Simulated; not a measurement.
A computed series for hypothetical diamond Ti: thickness series

Base system: Ti in the diamond structure (space group Fd-3m, No. 227; a hypothetical phase, not in the database extracts checked).

```
Ti
1.0
    0.00000     2.75949     2.75949
    2.75949     0.00000     2.75949
    2.75949     2.75949     0.00000
Ti
2
Direct
  0.25000   0.25000   0.25000
  0.00000   0.00000   0.00000
```

Cartesian axes are those of the cell as printed.

Free-standing slabs (2 atom(s) a layer) normal to [110] with 15 Å of vacuum; in-plane cell held at bulk. The atoms were relaxed from their diamond positions. The slabs of 3 to 6 layers shrank strongly in thickness and no longer have the diamond structure, so the layer count is that of the starting slab.

Method: DFT with PBEsol, PAW potentials and a 420 eV plane-wave cutoff, spin-orbit coupling left out.

Notes on the quantities. layer's space group: with vacuum.

```csv
case,thickness between the outermost nuclei,shortest interatomic distance,layer's space group
base,–,2.390 Å,–
1 layer,–,2.176 Å,Pmma (No. 51)
3 layers,3.09 Å,2.101 Å,Pmma (No. 51)
4 layers,3.15 Å,2.287 Å,Pmna (No. 53)
5 layers,5.58 Å,2.043 Å,Pmma (No. 51)
6 layers,6.98 Å,2.170 Å,Pmna (No. 53)
```

Stability against distortions was not tested. All final runs are without spin polarisation. Ti has a high density of states at the Fermi level and may be magnetic at this level.
